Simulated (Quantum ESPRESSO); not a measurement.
# σxx against uniaxial strain in bcc Nb (space group 229): C11 (Quantum ESPRESSO, PBE)

```yaml
crystal:
  lattice:
    - [-1.63116, 1.65600, 1.65600]
    - [1.63116, -1.65600, 1.65600]
    - [1.63116, 1.65600, -1.65600]
  atoms:
    - { symbol: Nb, position: [0.00000, 0.00000, 0.00000] }
```

Computed with PBE, PSlibrary PAW (PBE) pseudopotentials (plane waves; Quantum ESPRESSO). Settings: ecutwfc = 72 Ry; ecutrho = 432 Ry; occupations = smearing; smearing = fermi-dirac; degauss = 0.0036749 Ry; potentials = {Nb: Nb.pbe-spn-kjpaw_psl.1.0.0.UPF}; K_POINTS = automatic 36 36 36 0 0 0; conv_thr = 1e-10 Ry. The cell above is the first row's. The rows stretch one cube axis (x) by the strain ε and hold the other two. Stress is positive in tension. In all rows the k mesh is held.

| ε (%) | σxx (GPa) |
|---|---|
| -1.5 | -3.62 |
| -1.0 | -2.34 |
| -0.5 | -1.07 |
| 0.0 | 0.17 |
| 0.5 | 1.38 |
| 1.0 | 2.57 |
| 1.5 | 3.72 |
| 2.0 | ? |

Problem. Using a parabola, estimate the missing σxx at ε = 2.0 from the other rows, showing the fit.

Solution. Least squares gives σxx = 0.169 + 2.4493·ε - 0.0529·ε². Residuals (row less fit): 0.004, -0.007, -0.001, 0.001, 0.000, 0.005, -0.004; standard error 0.005 (degrees of freedom: 4). The slope at ε = 0, 2.4493 GPa per cent, gives C11 ≈ 100 × 2.4493 = 245 GPa, for the static lattice. At the withheld row, σxx = 0.169 + 2.4493 × 2.0 - 0.0529 × 2.0² = 4.856 GPa. The calculation gives 4.85 GPa, 0.006 GPa below the prediction (0.1 % of the range of σxx in the table). The row lies outside the fitted rows, so this is an extrapolation. From the scatter of the fitted rows alone, a prediction at this place has a standard error of 0.009 GPa, so the miss is 0.6 times that.

Carrying the step between the two nearest rows on in a straight line would have given 4.87, off by 0.02; series whose last step already gives the withheld value aren't shown. The reference cell has the volume at which an earlier scan in this program and functional put its minimum by a fit. The unstrained cell stands at a pressure of -0.17 GPa, and the constants belong to that pressure. Spin polarisation is off. Without a gap such slopes are sensitive to mesh and smearing. Cutoffs and mesh are single choices, not tested for convergence of this quantity. Series with a scatter that would blur these digits, or in which a gap closes, are not shown. Strain series were run only where this level's volume lies within 10 % of a first guess from the measured size.
